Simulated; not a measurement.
Consider Ge$_{2}$Sb$_{2}$Te$_{5}$ (Kooi stacking, with the Ge layers inside the block and Sb towards its outside; space group P-3m1, No. 164; a = 4.224 Å, c = 16.872 Å). Axes: x lies along a and z along c of the hexagonal cell.

The values are results of PBEsol (plane waves to 420 eV, PAW, no spin-orbit coupling), earlier PAW set, not measurements.

For the base:

The valence-band top at Γ is 0.00, -0.85, -1.13 eV, the gap character comes out as very slightly indirect (the conduction-band minimum lies just off Γ towards K, less than 0.01 eV below the level at Γ) and the band gap comes out as 0.14 eV.

It is then changed as follows: the symmetric strain tensor [0.0148 -0.0042 -0.0051; -0.0042 0.0079 0.0011; -0.0051 0.0011 -0.0025]; the atoms relax in the strained cell.

Estimate the effect on the largest internal atomic displacement, valence-band top at Γ, gap character, energy relative to the base and band gap.

The largest internal atomic displacement comes out as 0.071 Å; the valence-band top at Γ (three highest levels, from the VBM) goes from 0.00, -0.85, -1.13 eV to 0.00, -0.79, -1.10 eV; the gap character becomes direct at Γ, a shift of the conduction-band minimum between nearly equal levels; the energy increases by 3.1 meV/atom; the band gap rises by 0.02 eV (0.14 eV → 0.16 eV).

With Sb and Te present, leaving out spin-orbit coupling can change the band edges. No phonon test of stability was made. A zero or small gap of Ge2Sb2Te5 can be the functional's error rather than a property of the material. Labels are those of the standard path for the cell's own space group.

The program is a first-principles code.
